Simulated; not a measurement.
We consider CeC2 (I4/mmm, No. 139; cell taken from a computed entry), described by r²SCAN (plane waves, PAW).

Run with plane-wave cutoff 500 eV, 14×14×14 k mesh, Fermi–Dirac smearing 0.05 eV, no spin polarisation, scalar-relativistic PAW data made under PBE.

Computed at the level's own relaxed cell.

Give the computed equilibrium volume per atom, lattice parameter a and lattice parameter c.


- equilibrium volume per atom: 14.91 Å³/atom
- lattice parameter a: 3.769 Å
- lattice parameter c: 6.299 Å

Note: the relaxation could not lower the start's symmetry, so the cell can be a saddle point above a distorted one; the 4f shell is treated without U or exact exchange, so its levels and filling can be wrong. Real CeC2 has local 4f moments on Ce, which this non-magnetic run leaves out, so the cell is that of a non-magnetic state and can be too small.

Spin–orbit coupling is not included.
